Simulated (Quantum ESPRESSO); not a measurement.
**A self-consistent single point of As₂Ru (Pnnm, 6 atoms in the cell) with Quantum ESPRESSO**

Method: LDA (PZ), GBRV 1.5 ultrasoft (LDA) pseudopotentials (plane waves; Quantum ESPRESSO).

Input:

```fortran
&control
   calculation = 'scf'
   prefix = 'scf'
   outdir = './out'
   pseudo_dir = './'
   verbosity = 'high'
   tprnfor = .true.
   tstress = .true.
/
&system
   ibrav = 0
   nat = 6
   ntyp = 2
   ecutwfc = 40
   ecutrho = 320
   occupations = 'smearing'
   smearing = 'fermi-dirac'
   degauss = 0.000734986
/
&electrons
   conv_thr = 1.0d-10
/
ATOMIC_SPECIES
As    74.9216  as_lda_v1.uspp.F.UPF
Ru   101.0700  ru_lda_v1.2.uspp.F.UPF
CELL_PARAMETERS angstrom
   5.4355600000     0.0000000000     0.0000000000
   0.0000000000     6.2059500000     0.0000000000
   0.0000000000     0.0000000000     3.0011500000
ATOMIC_POSITIONS alat
As    0.3292200000    0.9891390735    0.2760663115
As    0.6707800000    0.1525924132    0.2760663115
As    0.8292200000    0.7234581566    0.0000000000
As    0.1707800000    0.4182733302    0.0000000000
Ru    0.5000000000    0.5708657434    0.2760663115
Ru    0.0000000000    0.0000000000    0.0000000000
K_POINTS automatic
3 3 6  0 0 0
```

The program printed (abridged):

```
     Message from routine setup:
     using ibrav=0 with symmetry is DISCOURAGED, use correct ibrav instead
     G-vector sticks info
     --------------------
     sticks:   dense  smooth     PW     G-vecs:    dense   smooth      PW
     Sum        3073    1531    463                66013    23373    3839

     bravais-lattice index     =            0
     lattice parameter (alat)  =      10.2717  a.u.
     unit-cell volume          =     683.1827 (a.u.)^3
     number of atoms/cell      =            6
     number of atomic types    =            2
     number of electrons       =        52.00
     number of Kohn-Sham states=           31
     kinetic-energy cutoff     =      40.0000  Ry
     charge density cutoff     =     320.0000  Ry
     scf convergence threshold =      1.0E-10
     mixing beta               =       0.7000
     number of iterations used =            8  plain     mixing
     Exchange-correlation= SLA  PZ   NOGX NOGC
                           (   1   1   0   0   0   0   0)

     crystal axes: (cart. coord. in units of alat)
               a(1) = (   1.000000   0.000000   0.000000 )
               a(2) = (   0.000000   1.141731   0.000000 )
               a(3) = (   0.000000   0.000000   0.552133 )

     reciprocal axes: (cart. coord. in units 2 pi/alat)
               b(1) = (  1.000000  0.000000  0.000000 )
               b(2) = (  0.000000  0.875863  0.000000 )
               b(3) = (  0.000000  0.000000  1.811159 )

     ./as_lda_v1.uspp.F.UPF
     Pseudo is Ultrasoft + core correction, Zval =  5.0
     Using radial grid of  875 points,  6 beta functions with:
     Q(r) pseudized with  8 coefficients,  rinner =    1.300   1.300   1.300
                                                       1.300   1.300

     ./ru_lda_v1.2.uspp.F.UPF
     Pseudo is Ultrasoft + core correction, Zval = 16.0
     Using radial grid of  967 points,  6 beta functions with:
   [... lines left out ...]

   Crystallographic axes

     site n.     atom                  positions (cryst. coord.)
         1        As     tau(   1) = (  0.3292200  0.8663500  0.5000000  )
         2        As     tau(   2) = (  0.6707800  0.1336500  0.5000000  )
         3        As     tau(   3) = (  0.8292200  0.6336500  0.0000000  )
         4        As     tau(   4) = (  0.1707800  0.3663500  0.0000000  )
         5        Ru     tau(   5) = (  0.5000000  0.5000000  0.5000000  )
         6        Ru     tau(   6) = (  0.0000000  0.0000000  0.0000000  )

     number of k points=    16  Fermi-Dirac smearing, width (Ry)=  0.0007
                       cart. coord. in units 2pi/alat
        k(    1) = (   0.0000000   0.0000000   0.0000000), wk =   0.0370370
        k(    2) = (   0.0000000   0.0000000   0.3018598), wk =   0.0740741
        k(    3) = (   0.0000000   0.0000000   0.6037197), wk =   0.0740741
   [... 13 lines left out ...]

     Dense  grid:    66013 G-vectors     FFT dimensions: (  60,  72,  36)

     Smooth grid:    23373 G-vectors     FFT dimensions: (  48,  48,  24)

     Initial potential from superposition of free atoms

     starting charge      49.9991, renormalised to      52.0000

     negative rho (up, down):  1.398E-01 0.000E+00
     Self-consistent Calculation

     iteration #  1     ecut=    40.00 Ry     beta= 0.70
     Davidson diagonalization with overlap

---- Real-time Memory Report at c_bands before calling an iterative solver
           253 MiB given to the printing process from OS
            66 MiB allocation reported by mallinfo(arena+hblkhd)
------------------
     ethr =  1.00E-02,  avg # of iterations =  2.0

     negative rho (up, down):  1.400E-01 0.000E+00

     total energy              =    -546.90401180 Ry
     estimated scf accuracy    <       2.30793862 Ry

     iteration #  2     ecut=    40.00 Ry     beta= 0.70
     Davidson diagonalization with overlap

---- Real-time Memory Report at c_bands before calling an iterative solver
           287 MiB given to the printing process from OS
            85 MiB allocation reported by mallinfo(arena+hblkhd)
------------------
     ethr =  4.44E-03,  avg # of iterations =  3.0

     negative rho (up, down):  1.387E-01 0.000E+00

     total energy              =    -546.51653948 Ry
   [... lines left out ...]
     estimated scf accuracy    <       0.01595954 Ry

   [... 6 blocks of this kind left out ...]

     iteration # 10     ecut=    40.00 Ry     beta= 0.70
     Davidson diagonalization with overlap

---- Real-time Memory Report at c_bands before calling an iterative solver
           294 MiB given to the printing process from OS
            94 MiB allocation reported by mallinfo(arena+hblkhd)
------------------
     ethr =  7.66E-12,  avg # of iterations =  5.3

     negative rho (up, down):  1.394E-01 0.000E+00

     total energy              =    -548.27756106 Ry
     estimated scf accuracy    <          1.1E-10 Ry

     iteration # 11     ecut=    40.00 Ry     beta= 0.70
     Davidson diagonalization with overlap

---- Real-time Memory Report at c_bands before calling an iterative solver
           294 MiB given to the printing process from OS
            94 MiB allocation reported by mallinfo(arena+hblkhd)
------------------
     ethr =  2.16E-13,  avg # of iterations =  5.6

     negative rho (up, down):  1.394E-01 0.000E+00
     End of self-consistent calculation

          k = 0.0000 0.0000 0.0000 (  2937 PWs)   bands (ev):

   -59.9913 -59.9911 -30.1840 -30.1811 -30.1034 -30.1020 -29.9017 -29.8966
    -1.7835   0.0361   1.6348   2.0726   5.9471   6.7960   7.6320   8.5388
     8.5908   9.3236   9.4975  10.1232  10.2651  10.2752  11.0077  11.5147
    11.5922  11.7298  13.9652  14.6529  15.6748  15.7766  16.3191

     occupation numbers
     1.0000   1.0000   1.0000   1.0000   1.0000   1.0000   1.0000   1.0000
     1.0000   1.0000   1.0000   1.0000   1.0000   1.0000   1.0000   1.0000
     1.0000   1.0000   1.0000   1.0000   1.0000   1.0000   1.0000   1.0000
     1.0000   1.0000   0.0000   0.0000   0.0000   0.0000   0.0000

          k = 0.0000 0.0000 0.3019 (  2917 PWs)   bands (ev):

   -59.9875 -59.9873 -30.1770 -30.1745 -30.1527 -30.1516 -29.8968 -29.8924
    -1.3685   0.3750   1.8917   2.2745   6.3962   7.2892   8.0163   8.0547
     8.8562   8.9170   9.1459  10.0086  10.5193  10.6597  10.9213  11.0986
    11.1989  11.3744  12.6373  13.7155  14.6836  15.6309  16.2975

     occupation numbers
     1.0000   1.0000   1.0000   1.0000   1.0000   1.0000   1.0000   1.0000
     1.0000   1.0000   1.0000   1.0000   1.0000   1.0000   1.0000   1.0000
     1.0000   1.0000   1.0000   1.0000   1.0000   1.0000   1.0000   1.0000
     1.0000   1.0000   0.0000   0.0000   0.0000   0.0000   0.0000

   [... 14 blocks of this kind left out ...]

     the Fermi energy is    12.2283 ev

!    total energy              =    -548.27756106 Ry
     estimated scf accuracy    <          7.9E-11 Ry
     smearing contrib. (-TS)   =      -0.00000000 Ry
     internal energy E=F+TS    =    -548.27756106 Ry

     The total energy is F=E-TS. E is the sum of the following terms:
     one-electron contribution =    -184.84650186 Ry
     hartree contribution      =     118.04186764 Ry
     xc contribution           =    -176.33527393 Ry
     ewald contribution        =    -305.13765291 Ry

     convergence has been achieved in  11 iterations

     negative rho (up, down):  1.394E-01 0.000E+00

     Forces acting on atoms (cartesian axes, Ry/au):

     atom    1 type  1   force =    -0.00459841   -0.00589932    0.00000000
     atom    2 type  1   force =     0.00459841    0.00589932    0.00000000
     atom    3 type  1   force =    -0.00459841    0.00589932    0.00000000
     atom    4 type  1   force =     0.00459841   -0.00589932    0.00000000
     atom    5 type  2   force =     0.00000000    0.00000000    0.00000000
     atom    6 type  2   force =     0.00000000    0.00000000    0.00000000

     Total force =     0.014960     Total SCF correction =     0.000005

     negative rho (up, down):  1.394E-01 0.000E+00
          total   stress  (Ry/bohr**3)                   (kbar)     P=      -52.17
  -0.00032169   0.00000000   0.00000000          -47.32        0.00        0.00
   0.00000000  -0.00038523   0.00000000            0.00      -56.67        0.00
   0.00000000   0.00000000  -0.00035700            0.00        0.00      -52.52

   JOB DONE.
```

The run converged in 11 iterations.

The starting cell comes from a database of computed structures (which also holds hypothetical and non-ambient phases and stackings), without a prior relaxation at this level. With a pressure of about -5 GPa the cell is away from its equilibrium volume at this level.

Cost on one core of a shared machine: roughly 40 s.
